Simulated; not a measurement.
Input and output of a self-consistent single point for Sr2MnGe2S6O (P-42_1m, 24 atoms in the cell) (unnamed code).

Method: PBEsol+U, default PAW files made with PBE (plane waves; the unnamed code).

```
Sr2MnGe2S6O
1.0
    9.51679     0.00000     0.00000
    0.00000     9.51679     0.00000
    0.00000     0.00000     6.19772
Sr Mn Ge O S
4 2 4 2 12
Cartesian
  1.49604   6.25444   3.14162
  6.25444   8.02075   3.05610
  8.02075   3.26236   3.14162
  3.26236   1.49604   3.05610
  0.00000   0.00000   0.00000
  4.75840   4.75840   0.00000
  5.94990   1.19150   5.64984
  1.19150   3.56689   0.54788
  3.56689   8.32529   5.64984
  8.32529   5.94990   0.54788
  0.00000   4.75840   1.20856
  4.75840   0.00000   4.98916
  6.04507   1.28667   1.59467
  1.28667   3.47173   4.60305
  3.47173   8.23012   1.59467
  8.23012   6.04507   4.60305
  0.57862   1.72159   1.58476
  1.72159   8.93817   4.61296
  8.93817   7.79520   1.58476
  7.79520   0.57862   4.61296
  5.33702   3.03681   4.61296
  6.47998   5.33702   1.58476
  4.17978   6.47998   4.61296
  3.03681   4.17978   1.58476
```
Moments meant for the start (each program seeds them in its own way; μB, in the order of the atoms Sr Sr Sr Sr Mn Mn Ge Ge Ge Ge O O S S S S S S S S S S S S): 0.0 0.0 0.0 0.0 4.0 4.0 0.0 0.0 0.0 0.0 0.0 0.0 0.0 0.0 0.0 0.0 0.0 0.0 0.0 0.0 0.0 0.0 0.0 0.0.

Reference input (self-consistent single point, DFT, PBEsol+U, plane waves, default PAW files made with PBE): basis.ecutwfc = 30.9 Ry; kpoints.mp_grid.grid = 2 2 3; hamiltonian.xc = pbesol; hamiltonian.pseudopotentials = {kind: paw} (the program's default PAW files); hamiltonian.hubbard.sites = [{species: Mn, l: d, u_eff: 3.9}] eV; magnetization.spin_polarized = true; scf.occupations.method = gaussian; scf.occupations.width = 0.02 Ry. This run's input differs from it in these lines:

Unnamed-code input:
```diff
@@ -31,3 +31,3 @@
 basis:
-  ecutwfc: 30.9 Ry
+  ecutwfc: 27.9 Ry
 kpoints:
```

The program printed (abridged):

```
SCF iter   1: F=—  HF=-50502.985290 eV  |F-HF|=—  |Δ(HF+E_count)|=         —  Δρ=1.33e-1 (↑6.62e-2 ↓1.33e-1)  dr2=3.54e2  dr2_m=8.97e0  M=4.917 μB ∫|m|=5.147 μB  β_m=0.30  ethr=3.10e-3  ⟨swp⟩=9.8  Hψ=7791  notcnv=0
all-band conjugate gradients solve this SCF's bands
preconditioner: auto → Kerker (q_TF=auto, 2.316 Å⁻¹)
spin=Collinear: Kerker preconditioning applied to the charge; magnetization (m = ρ↑ − ρ↓) channel mixes plain (no charge-response kernel on spin).
   [... lines left out ...]
SCF iter  14: F=—  HF=-50483.177711 eV  |F-HF|=—  |Δ(HF+E_count)|=   1.15e-7  Δρ=3.44e-6 (↑3.44e-6 ↓1.62e-6)  dr2=1.11e-7  dr2_m=6.44e-9  M=10.000 μB ∫|m|=10.166 μB  β_m=0.80  ethr=4.76e-11  ⟨swp⟩=16.4  Hψ=9573  notcnv=0
SCF iter  15: F=-50483.177711 eV  HF=-50483.177711 eV  |F-HF|=5.88e-9  |Δ(HF+E_count)|=   7.73e-9  Δρ=4.71e-7 (↑4.71e-7 ↓4.54e-7)  dr2=9.36e-9  dr2_m=5.33e-11  M=10.000 μB ∫|m|=10.166 μB  ethr=4.76e-11  ⟨swp⟩=4.0  Hψ=4655  notcnv=0
SCF 1 converged in 15 iterations: F = -50483.177711 eV  dr2 = 9.36e-9
WARN: an SCF from antiferromagnetic starting moments (0.00, 0.00, 0.00, 0.00, -4.49, 4.49, 0.00, 0.00, 0.00, 0.00, 0.00, 0.00, 0.00, 0.00, 0.00, 0.00, 0.00, …
Magnetization: 10.0000 μB (110.0000 up, 100.0000 down)
   [... lines left out ...]
Absolute magnetization: 10.1650 μB (∫|ρ↑−ρ↓|, with the PAW one-centre terms)
Free energy (F): -50483.177711 eV
Fermi energy:    6.392207 eV
   [... lines left out ...]
  atom  24  S      0.14249932    -0.00441801     0.22471016
--- Stress (GPa, compression-positive) ---
        0.314880       0.000000       0.000000
        0.000000       0.314880      -0.000000
        0.000000      -0.000000       0.710256
  P = ⅓ Tr σ = 0.4467 GPa (4.467 kbar)
  The stress holds the Pulay correction. Without it, at fixed plane waves, as pw.x and ABINIT print it: P = 0.2146 GPa
Occupation matrices written to occupation_matrices
```

The run converged in 15 iterations. 

The starting cell comes from a database of published, mostly measured structures (it also holds non-ambient and calculated ones), without a prior relaxation at this level. Its lattice was rescaled by a random factor within 2.5 % of one. The magnetic order is the one reached from the typed start; others were not searched systematically. With U or open f shells several self-consistent states can exist. The program warned that, by what it read of turns of the moments, another magnetic order lies lower. The unnamed code's pressure includes its estimate of the finite-basis (Pulay) stress. The cutoff lies below the one recommended for these files.

These are the values that this program gave, and no reference: magnets with a U can end in a higher state.

Cost on one core of a shared machine: roughly 90 s.
